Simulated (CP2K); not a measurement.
CP2K run on KI (I4mm, 2 atoms in the cell): self-consistent single point.

Method: LDA (Pade form), GPW, DZVP-MOLOPT-SR-GTH basis, GTH-PADE potentials (GTH_POTENTIALS) (CP2K).

The change in words: 1 x 1 x 1 supercell of rock-salt KI, one K atom moved by 0.02 angstrom along a cubic axis (not the Cartesian z of the cell below). Reference geometry:
```yaml
crystal:
  lattice:
    - [4.97425, 0.00000, 0.00000]
    - [2.48712, 4.30783, 0.00000]
    - [2.48712, 1.43594, 4.06146]
  atoms:
    - { symbol: K, position: [0.00000, 0.00000, 0.00000] }
    - { symbol: I, position: [0.50000, 0.50000, 0.50000] }
```

Reference input (self-consistent single point, DFT LDA (Pade form), GPW, DZVP-MOLOPT-SR-GTH basis, GTH-PADE potentials (GTH_POTENTIALS)): CUTOFF = 500 Ry; REL_CUTOFF = 40 Ry; SMEAR/METHOD = FERMI_DIRAC; ELECTRONIC_TEMPERATURE = 580.23 K; KPOINTS/SCHEME = MONKHORST-PACK 3 3 3; XC_FUNCTIONAL = PADE; K/BASIS_SET = DZVP-MOLOPT-SR-GTH-q9; K/POTENTIAL = GTH-PADE-q9; I/BASIS_SET = DZVP-MOLOPT-SR-GTH-q7; I/POTENTIAL = GTH-PADE-q7; METHOD = GPW; EPS_DEFAULT = 1e-10. This run's input differs from it in these lines:

```diff
@@ -69,3 +69,3 @@
       SCALED
-      K        0.00000000     0.00000000     0.00000000
+      K        0.00284300     0.00284300    -0.00284300
       I        0.50000000     0.50000000     0.50000000
```

Log, with long lists cut:

```
 SCF WAVEFUNCTION OPTIMIZATION

  Step     Update method      Time    Convergence         Total energy    Change
     1 NoMix/Diag. 0.40E+00      -     2.02566729       -39.8795158684 -3.99E+01
     2 Broy./Diag. 0.40E+00      -     0.03509990       -39.8607240336  1.88E-02
     3 Broy./Diag. 0.40E+00      -     0.02974158       -39.8804900354 -1.98E-02
     4 Broy./Diag. 0.40E+00      -     0.00198356       -39.8898957911 -9.41E-03
     5 Broy./Diag. 0.40E+00      -     0.00028558       -39.8855258138  4.37E-03
     6 Broy./Diag. 0.40E+00      -     0.00017052       -39.8872408734 -1.72E-03
     7 Broy./Diag. 0.40E+00      -     0.00001297       -39.8875737557 -3.33E-04
     8 Broy./Diag. 0.40E+00      -     0.00000784       -39.8875337559  4.00E-05
     9 Broy./Diag. 0.40E+00      -     0.00000012       -39.8875226387  1.11E-05
  *** SCF run converged in     9 steps ***

  Overlap energy of the core charge distribution:               0.00000000000000
  Self energy of the core charge distribution:                -81.80748961442467
  Core Hamiltonian energy:                                     18.24336496439894
  Hartree energy:                                              30.17377861888558
  Exchange-correlation energy:                                 -6.49717660756322
  Electronic entropic energy:                                  -0.00000000000000
  Fermi energy:                                                 0.07425531220320

  Total energy:                                               -39.88752263870337
  Total energy (extrapolated to T->0):                        -39.88752263870337

   [... lines left out ...]

 STRESS| Analytical stress tensor [bar]
 STRESS|                        x                   y                   z
 STRESS|      x       -1.03954560698E+04   1.72805231907E+01  -2.41968106718E+01
 STRESS|      y        1.72805231907E+01  -1.04154178482E+04  -1.39771899093E+01
 STRESS|      z       -2.41968106718E+01  -1.39771899093E+01  -1.04055271564E+04
 STRESS| 1/3 Trace                                            -1.04054670248E+04
```

The run converged in 9 iterations. Against the reference run the free energy stays essentially unchanged (within 1 meV/atom), the pressure stays at -1.04 GPa, the largest force goes from 0.000 to 0.019 eV/Å and the gap on the mesh stays at 3.661 eV.

The starting cell has typed, rounded lattice constants, without a prior relaxation at this level. Its lattice was rescaled by up to half a per cent. For this run, on top of that: 1 x 1 x 1 supercell, one K atom moved by 0.02 angstrom along a cubic axis. Spin-orbit coupling is off. Values carry the incompleteness of an atom-centred basis.
